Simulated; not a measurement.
Take GaN in the wurtzite structure (space group P6_3mc, No. 186; a = 3.1827 Å, c = 5.1857 Å) as the base.

Perturbation: a negative pressure, −1 GPa.

Levels (PAW, earlier PAW set): PBEsol (420 eV, spin-orbit coupling left out); r2SCAN (500 eV, no spin-orbit coupling).

The geometry is relaxed with PBEsol.

| Property | Result |
|---|---|
| PBEsol lowest conduction level above the VBM at special points | Γ 1.84 eV; A 4.17 eV; L 4.28 eV; M 4.93 eV |
| PBEsol electron mass | 0.15 mₑ along c, 0.17 mₑ across (at Γ) |
| PBEsol pressure | -1.00 GPa |

With r2SCAN at the same geometry, the lowest conduction level above the VBM at special points goes from Γ 1.84 eV; A 4.17 eV; L 4.28 eV; M 4.93 eV to Γ 2.31 eV; A 4.74 eV; L 4.88 eV; M 5.58 eV; the electron mass becomes 0.17 mₑ along c, 0.19 mₑ across (at Γ) (PBEsol: 0.15 mₑ along c, 0.17 mₑ across (at Γ)); the pressure hardly moves (-1.00 GPa against -1.04 GPa).

Single points use the geometry relaxed with PBEsol. Their cutoffs differ, which shifts pressures a little. The levels and masses belong to the bands next to the band gap. Load acts through the strain it causes; cell and atoms are relaxed under it. Masses are band curvatures over ±0.01 Å⁻¹ around the edge. No phonon test of stability was made.
